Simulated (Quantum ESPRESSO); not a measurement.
Output of a Quantum ESPRESSO run (abridged):

```
     file Zn.pbe-dn-rrkjus_psl.1.0.0.UPF: wavefunction(s)  3D renormalized
     G-vector sticks info
     --------------------
     sticks:   dense  smooth     PW     G-vecs:    dense   smooth      PW
     Sum        1069     721    211                93719    51083    7983

     bravais-lattice index     =            4
     lattice parameter (alat)  =       7.2239  a.u.
     unit-cell volume          =    1069.2320 (a.u.)^3
     number of atoms/cell      =            8
     number of atomic types    =            2
     number of electrons       =        72.00
     number of Kohn-Sham states=           43
     kinetic-energy cutoff     =      50.0000  Ry
     charge density cutoff     =     300.0000  Ry
     scf convergence threshold =      1.0E-10
     mixing beta               =       0.7000
     number of iterations used =            8  plain     mixing
     Exchange-correlation= REVPBE
                           (   1   4   4   4   0   0   0)

     crystal axes: (cart. coord. in units of alat)
               a(1) = (   1.000000   0.000000   0.000000 )
               a(2) = (  -0.500000   0.866025   0.000000 )
               a(3) = (   0.000000   0.000000   3.275172 )

     reciprocal axes: (cart. coord. in units 2 pi/alat)
               b(1) = (  1.000000  0.577350 -0.000000 )
               b(2) = (  0.000000  1.154701  0.000000 )
               b(3) = (  0.000000 -0.000000  0.305327 )

     ./Zn.pbe-dn-rrkjus_psl.1.0.0.UPF
     Pseudo is Ultrasoft + core correction, Zval = 12.0
     Using radial grid of 1201 points,  6 beta functions with:
     Q(r) pseudized with 0 coefficients

     ./S.pbe-n-rrkjus_psl.1.0.0.UPF
     Pseudo is Ultrasoft + core correction, Zval =  6.0
     Using radial grid of 1151 points,  6 beta functions with:
     Q(r) pseudized with 0 coefficients

     atomic species   valence    mass     pseudopotential
     Zn               12.00    65.38000     Zn( 1.00)
     S                 6.00    32.06000     S ( 1.00)

     12 Sym. Ops. (no inversion) found ( 6 have fractional translation)

   Cartesian axes

     site n.     atom                  positions (alat units)
         1        Zn     tau(   1) = (   0.0000000   0.0000000   0.0000000  )
         2        Zn     tau(   2) = (   0.0000000   0.0000000   1.6375861  )
         3        Zn     tau(   3) = (   0.0000000   0.5773503   0.8187930  )
         4        Zn     tau(   4) = (   0.5000000   0.2886751   2.4563791  )
         5        S      tau(   5) = (   0.0000000   0.0000000   0.6140948  )
         6        S      tau(   6) = (   0.0000000   0.0000000   2.2516809  )
         7        S      tau(   7) = (   0.0000000   0.5773503   1.4328878  )
         8        S      tau(   8) = (   0.5000000   0.2886751   3.0704739  )

     number of k points=    10  Methfessel-Paxton smearing, width (Ry)=  0.0147
                       cart. coord. in units 2pi/alat
        k(    1) = (   0.0000000   0.0000000   0.0000000), wk =   0.0400000
        k(    2) = (   0.0000000   0.0000000  -0.1526637), wk =   0.0400000
        k(    3) = (   0.0000000   0.2309401   0.0000000), wk =   0.2400000
   [... 7 lines left out ...]

     Dense  grid:    93719 G-vectors     FFT dimensions: (  40,  40, 144)

     Smooth grid:    51083 G-vectors     FFT dimensions: (  36,  36, 108)

     Initial potential from superposition of free atoms

     starting charge      71.9856, renormalised to      72.0000

     Self-consistent Calculation

     iteration #  1     ecut=    50.00 Ry     beta= 0.70
     Davidson diagonalization with overlap
     ethr =  1.00E-02,  avg # of iterations =  3.8

     Threshold (ethr) on eigenvalues was too large:
     Diagonalizing with lowered threshold

     Davidson diagonalization with overlap
     ethr =  3.78E-04,  avg # of iterations =  2.5

     total energy              =    -677.84969137 Ry
     estimated scf accuracy    <       0.26626604 Ry

     iteration #  2     ecut=    50.00 Ry     beta= 0.70
     Davidson diagonalization with overlap
     ethr =  3.70E-04,  avg # of iterations =  2.4

     total energy              =    -677.91269863 Ry
     estimated scf accuracy    <       0.05050916 Ry

     iteration #  3     ecut=    50.00 Ry     beta= 0.70
     Davidson diagonalization with overlap
     ethr =  7.02E-05,  avg # of iterations =  4.7

     total energy              =    -677.92204217 Ry
     estimated scf accuracy    <       0.00552637 Ry

   [... 7 blocks of this kind left out ...]

     iteration # 11     ecut=    50.00 Ry     beta= 0.70
     Davidson diagonalization with overlap
     ethr =  3.96E-12,  avg # of iterations =  2.0

     total energy              =    -677.92397430 Ry
     estimated scf accuracy    <          1.2E-10 Ry

     iteration # 12     ecut=    50.00 Ry     beta= 0.70
     Davidson diagonalization with overlap
     ethr =  1.71E-13,  avg # of iterations =  4.3

     End of self-consistent calculation

          k = 0.0000 0.0000 0.0000 (  6335 PWs)   bands (ev):

    -7.2737  -6.8638  -6.8517  -6.3627  -0.4242  -0.4202  -0.4202  -0.3910
    -0.3815  -0.3815  -0.3780  -0.3578  -0.3578  -0.3218  -0.3218   0.0551
     0.0551   0.0626   0.0626   0.0922   0.0922   0.1082   0.1082   0.2704
     0.6081   3.0336   3.0489   4.9751   4.9751   5.3717   5.3717   5.3891
     5.3891   5.7994   5.8388   5.8388   8.0838   9.1202   9.3100   9.5530
    12.2233  12.2234  12.3383

          k = 0.0000 0.0000-0.1527 (  6390 PWs)   bands (ev):

    -7.1584  -7.1584  -6.5181  -6.5181  -0.4259  -0.4259  -0.4060  -0.4060
    -0.4060  -0.4060  -0.3350  -0.3350  -0.3350  -0.3350  -0.1698  -0.1698
     0.0589   0.0589   0.0589   0.0589   0.1000   0.1000   0.1000   0.1000
     1.5406   1.5406   4.7215   4.7215   5.0896   5.0896   5.0896   5.0896
     5.6973   5.6973   5.6973   5.6973   8.9164   8.9164   9.2427   9.2427
    12.1725  12.1732  12.3851

   [... 8 blocks of this kind left out ...]

     the Fermi energy is     7.0209 ev

!    total energy              =    -677.92397430 Ry
     estimated scf accuracy    <          2.9E-12 Ry
     smearing contrib. (-TS)   =       0.00000000 Ry
     internal energy E=F+TS    =    -677.92397430 Ry

     The total energy is F=E-TS. E is the sum of the following terms:
     one-electron contribution =    -345.04988873 Ry
     hartree contribution      =     244.82726902 Ry
     xc contribution           =    -209.92300106 Ry
     ewald contribution        =    -367.77835353 Ry

     convergence has been achieved in  12 iterations

     Forces acting on atoms (cartesian axes, Ry/au):

     atom    1 type  1   force =     0.00000000    0.00000000    0.00097747
     atom    2 type  1   force =     0.00000000    0.00000000    0.00097747
     atom    3 type  1   force =     0.00000000   -0.00000000    0.00051097
     atom    4 type  1   force =     0.00000000   -0.00000000    0.00051097
     atom    5 type  2   force =     0.00000000   -0.00000000   -0.00178644
     atom    6 type  2   force =     0.00000000   -0.00000000   -0.00178644
     atom    7 type  2   force =     0.00000000    0.00000000    0.00029800
     atom    8 type  2   force =     0.00000000    0.00000000    0.00029800

     Total force =     0.002999     Total SCF correction =     0.000004

          total   stress  (Ry/bohr**3)                   (kbar)     P=       23.10
   0.00016299  -0.00000000   0.00000000           23.98       -0.00        0.00
  -0.00000000   0.00016299  -0.00000000           -0.00       23.98       -0.00
   0.00000000  -0.00000000   0.00014501            0.00       -0.00       21.33

   JOB DONE.
```

Task: Write an input that gives this output.

Result: Other spellings and defaults could give the same log, and not every line can be read from it. The input that was run (DFT, revPBE, plane waves, PSlibrary ultrasoft (PBE) pseudopotentials):

```fortran
&CONTROL
    calculation = 'scf'
    prefix = 'scf'
    outdir = './work'
    pseudo_dir = './'
    tprnfor = .true.
    tstress = .true.
/
&SYSTEM
    ibrav = 4
    A = 3.82269982
    C = 12.52000000
    nat = 8
    ntyp = 2
    ecutwfc = 50
    ecutrho = 300
    occupations = 'smearing'
    smearing = 'mp'
    degauss = 0.0147
    input_dft = 'revpbe'
/
&ELECTRONS
    conv_thr = 1.0d-10
/
ATOMIC_SPECIES
Zn    65.3800  Zn.pbe-dn-rrkjus_psl.1.0.0.UPF
S     32.0600  S.pbe-n-rrkjus_psl.1.0.0.UPF
ATOMIC_POSITIONS {angstrom}
Zn    0.00000000    0.00000000    0.00000000
Zn    0.00000000    0.00000000    6.26000000
Zn    0.00000000    2.20703677    3.13000000
Zn    1.91134991    1.10351839    9.39000000
S     0.00000000    0.00000000    2.34750000
S     0.00000000    0.00000000    8.60750000
S     0.00000000    2.20703677    5.47750000
S     1.91134991    1.10351839   11.73750000
K_POINTS {automatic}
5 5 2  0 0 0
```

The starting cell comes from a database of published, mostly measured structures (it also holds non-ambient and calculated ones), without a prior relaxation at this level.
